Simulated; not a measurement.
Troubleshooting the program: a failed run on NaTi3 (P6_3/mmc, 8 atoms in the cell). The aim is a self-consistent single point with DFT, PBE, plane waves, default PAW files.

This input was run:

Input:
```yaml
crystal:
  lattice:
    - [6.28013600, 0.00000000, 0.00000000]
    - [-3.14006800, 5.43875700, 0.00000000]
    - [0.00000000, 0.00000000, 5.03715600]
  atoms:
    - { symbol: Ti, position_ang: [3.14006800, 3.68965275, 1.25928900] }
    - { symbol: Ti, position_ang: [-1.62529920, 4.56420487, 3.77786700] }
    - { symbol: Ti, position_ang: [1.51476880, 0.87455213, 1.25928900] }
    - { symbol: Ti, position_ang: [0.00000000, 1.74910425, 3.77786700] }
    - { symbol: Ti, position_ang: [4.76536720, 0.87455213, 1.25928900] }
    - { symbol: Ti, position_ang: [1.62529920, 4.56420487, 3.77786700] }
    - { symbol: Na, position_ang: [-0.00000314, 3.62583981, 1.25928900] }
    - { symbol: Na, position_ang: [3.14007114, 1.81291719, 3.77786700] }
basis:
  ecutwfc: 65.0
kpoints:
  mp_grid:
    grid: [5, 5, 5]
hamiltonian:
  xc: pbe
  pseudopotentials:
    kind: paw
scf:
  occupations:
    method: cold
    width: 0.272
output:
  forces: true
  eigenvalues: true
  stress: true
```

Output (repeated stretches shortened):

```
SCF iter   1: F=—  HF=-16898.641658 eV  |F-HF|=—  |Δ(HF+E_count)|=         —  Δρ=8.75e-1  dr2=9.50e2  ethr=1.77e-3  ⟨swp⟩=1.0  Hψ=3068  notcnv=0
all-band conjugate gradients solve this SCF's bands
preconditioner: auto → LDOS
SCF iter   2: F=—  HF=-16074.806993 eV  |F-HF|=—  |Δ(HF+E_count)|=    8.24e2  S|Δr|=    0.00e0  Δρ=8.56e-2  dr2=3.76e1  ethr=1.77e-3  ⟨swp⟩=5.4  Hψ=3519  notcnv=0  defer=17
   [... lines left out ...]
SCF iter  10: F=—  HF=-16065.012925 eV  |F-HF|=—  |Δ(HF+E_count)|=   2.02e-6  S|Δr|=    0.00e0  Δρ=8.25e-5  dr2=1.67e-5  ethr=1.29e-8  ⟨swp⟩=1.0  Hψ=809  notcnv=0  defer=1
SCF iter  11: F=—  HF=-16065.012921 eV  |F-HF|=—  |Δ(HF+E_count)|=   3.35e-6  S|Δr|=    0.00e0  Δρ=9.86e-6  dr2=2.27e-7  ethr=1.29e-8  ⟨swp⟩=2.0  Hψ=1003  notcnv=0  defer=1
SCF iter  12: F=-16065.012921 eV  HF=-16065.012921 eV  |F-HF|=2.74e-8  |Δ(HF+E_count)|=   1.18e-8  S|Δr|=    0.00e0  Δρ=4.57e-6  dr2=5.58e-8  ethr=1.11e-10  ⟨swp⟩=10.9  Hψ=2854  notcnv=0
Error: refused after 12 iterations: one_centre_occupation = 4.23e0 (threshold 2.00e0); read on the Na atom at site 7 (counted from 0), in its partial waves of l = 1. The loop had accepted its state. The figure is how many electrons the atom's PAW partial-wave expansion lays in one spin orbital inside its sphere. Of a state that the partial waves describe, at an atom whose sphere does not reach far into another's, it is at most what a level can hold: about one, and more with the corrected tetrahedra; the threshold leaves room over one. Most likely the run has filled a ghost state, a level that the dataset's projectors bind and the atom lacks (a dataset that is sound under one [...]
```

What is wrong, and how is it fixed?

The fault is a basis or grid far too coarse for these potentials. The error of an incomplete plane-wave basis or grid does not cancel at such settings. To fix it, restore the cutoff that the potentials need and check convergence. The run ended without a result after 12 iterations.

The sound input it was made from differs as follows (other fixes are possible):
```diff
-basis:
-  ecutwfc: 65.0
```

With that input, the run converged in 8 iterations: free energy E − TS (on the zero of these files) -17964.9666 eV; Fermi level (on the code's own zero) 8.62 eV; pressure -6.56 GPa; largest force (vector length) 0.514 eV/Å (DFT, PBE, plane waves, default PAW files).

On the sound input: the starting cell was generated: these elements placed on a structure prototype, without a prior relaxation; it need not be a known phase or ordering of this composition. Spin polarisation is off. With a pressure of about -7 GPa the cell is away from its equilibrium volume at this level. The program's pressure includes its estimate of the finite-basis (Pulay) stress.
